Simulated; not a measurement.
Input and output of a relaxation of cell and atoms for ZnS (P6_3mc, 12 atoms in the cell).

Method: PBEsol, PAW files made with PBE (plane waves).

```yaml
crystal:
  lattice:
    - [3.83233, 0.00000, 0.00000]
    - [-1.91616, 3.31890, 0.00000]
    - [0.00000, 0.00000, 18.79828]
  atoms:
    - { symbol: Zn, position: [0.33333, 0.66667, 0.83326] }
    - { symbol: Zn, position: [0.66667, 0.33333, 0.33326] }
    - { symbol: Zn, position: [0.66667, 0.33333, 0.66686] }
    - { symbol: Zn, position: [0.33333, 0.66667, 0.16686] }
    - { symbol: Zn, position: [0.00000, 0.00000, 0.49994] }
    - { symbol: Zn, position: [0.00000, 0.00000, 0.99994] }
    - { symbol: S, position: [0.33333, 0.66667, 0.95812] }
    - { symbol: S, position: [0.66667, 0.33333, 0.45812] }
    - { symbol: S, position: [0.66667, 0.33333, 0.79171] }
    - { symbol: S, position: [0.33333, 0.66667, 0.29171] }
    - { symbol: S, position: [0.00000, 0.00000, 0.62511] }
    - { symbol: S, position: [0.00000, 0.00000, 0.12511] }
```

Reference input (self-consistent single point, DFT, PBEsol, plane waves, PAW files made with PBE): basis.ecutwfc = 420 eV; kpoints.mp_grid.grid = 9 9 2; hamiltonian.xc = pbesol; hamiltonian.pseudopotentials = {kind: paw} (the program's default PAW files); scf.occupations.method = fixed. This run's input differs from it in these lines:

Input:
```diff
@@ -20,3 +20,3 @@
 basis:
-  ecutwfc: 420.0
+  ecutwfc: 250.0
 kpoints:
@@ -28,2 +28,4 @@
   occupations: { method: fixed }
+relax:
+  cell: {}
 output:
```

Log, with long lists cut:

```
   [... SCF lines of the steps left out ...]
relax step   1: F+E_penalty+E_count = -24997.76421877 eV  Δ(F+E_penalty+E_count) = +0.000e0 eV  max|allowed force component| = 1.193e-2 eV/Å  Δτ_max = 0.0000 Å  P = -1.702 GPa  Ω = 239.097 Å³  (10 SCF iters, dr2 threshold 1.00e-7 eV, accepted)
relax step   2: F+E_penalty+E_count = -24998.42612748 eV  Δ(F+E_penalty+E_count) = -6.619e-1 eV  max|allowed force component| = 4.034e-3 eV/Å  Δτ_max = 0.0012 Å  P = +1.592 GPa  Ω = 235.681 Å³  energy of the carried Pulay correction = +6.606e-1 eV  [...]
   [... lines left out ...]
relax step  16: F+E_penalty+E_count = -24997.80676495 eV  Δ(F+E_penalty+E_count) = -2.557e-2 eV  max|allowed force component| = 2.825e-4 eV/Å  Δτ_max = 0.0001 Å  P = +0.000 GPa  Ω = 232.950 Å³  energy of the carried Pulay correction = +2.554e-2 eV  [...]
relax step  17: F+E_penalty+E_count = -24997.77138177 eV  Δ(F+E_penalty+E_count) = +3.538e-2 eV  max|allowed force component| = 6.613e-4 eV/Å  Δτ_max = 0.0000 Å  P = -0.033 GPa  Ω = 232.950 Å³  stress off target by 3.39e-2 GPa  SCF on the basis [...]
basis re-selected at this cell: Δ(F+E_penalty+E_count) = +3.538e-2 eV, ΔP = -0.033 GPa vs the last step
the relaxation is at rest under the 12 symmetry operations that the run kept from its start: a minimum is not shown …
Free energy (F): -24997.771382 eV
Internal energy: -24997.771382 eV  (E = F + TS)
E sigma→0 (E₀):  -24997.771382 eV
Fermi energy:    5.808920 eV
--- Forces (eV/Å), atoms counted from 1 ---
  atom   1  Zn     0.00000000     0.00000000    -0.00066136
  atom   2  Zn    -0.00000000    -0.00000000    -0.00066136
   [... lines left out ...]
  cell:  # Å, volume = 232.9504 Å³
   [... lines left out ...]
    - { symbol: S, position: [0.6666666666666666, 0.33333333333333337, 0.7916316364241234] }
    - { symbol: S, position: [0.3333333333333333, 0.6666666666666666, 0.2916316364241235] }
    - { symbol: S, position: [1.2019046015355344e-32, -1.2957057257309444e-33, 0.6251198020157226] }
    - { symbol: S, position: [-1.1937400262510592e-32, 1.1802060898056277e-33, 0.12511980201572256] }
```

The run converged. 

Summary of the result:
```
Property                                                                                                               Result
------------------------------------------------  ---------------------------------------------------------------------------
Free energy E − TS (on the zero of these files)                                                                -24997.7714 eV
Top of the valence band (on the code's own zero)                                                                      5.81 eV
Gap on the k-point mesh                                                                                               2.19 eV
Pressure                                                                                                            -0.03 GPa
Final cell                                        a = 3.799 Å, b = 3.799 Å, c = 18.638 Å, α = 90.00°, β = 90.00°, γ = 120.00°
Final volume per atom                                                                                                19.41 Å³
Relaxation steps                                                                                                           17
```

The starting cell comes from a database of computed structures (which also holds hypothetical and non-ambient phases and stackings), without a prior relaxation at this level. Its lattice was rescaled by a random factor within 2.5 % of one. The relaxation keeps the symmetry of its start, so its end need not be a minimum. The program's pressure includes its estimate of the finite-basis (Pulay) stress. Without the estimate this run gives -31.55 GPa. The cutoff lies below the one recommended for these files.

Cost on one core of a shared machine: roughly 3 min.
